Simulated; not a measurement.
Base system: KNbO₃ (space group P4mm, No. 99; a = 3.993 Å, c = 4.223 Å).

(Cell as relaxed with PBE.)

Levels (PAW): PBE (420 eV, without spin-orbit coupling); r2SCAN (500 eV, no spin-orbit coupling).

Each level relaxes its own structure.

| base | PBE | r2SCAN |
|---|---|---|
| volume per atom | 13.46 Å³ | 12.98 Å³ |
| lattice parameter a | 3.993 Å | 3.975 Å |
| band gap | 1.60 eV | 2.00 eV |

Perturbation: holes 3.0×10^21 cm⁻³, on a uniform background at fixed cell.

| quantity | PBE | r2SCAN |
|---|---|---|
| shift of the gap caused by the change | +0.21 eV | … |
| gap character | indirect, A → Γ | … |
| gap between the host's bands | 1.80 eV | … |
| Fermi level relative to the doped band's edge (positive inside the band; to 0.05 eV) | +0.25 eV | … |

Question: What does r2SCAN give?

Answer: 
- shift of the gap caused by the change, r2SCAN: +0.16 eV
- gap character, r2SCAN: indirect, A → Γ
- gap between the host's bands, r2SCAN: 2.17 eV
- Fermi level relative to the doped band's edge (positive inside the band; to 0.05 eV), r2SCAN: +0.20 eV

PBE's shift of the gap caused by the change lies 0.043 eV above r2SCAN's; PBE's gap between the host's bands lies 0.364 eV below r2SCAN's; the two agree on the gap character. Neither level is exact; r2SCAN is the comparison here, not a measurement.

Charged cell with a jellium background: band edges are those of the host's band count, energies are not comparable with the neutral cell, and many-body gap narrowing is missing. Whether these cells are dynamically stable was not tested. This is not the structure that KNbO3 has at room temperature and ambient pressure.
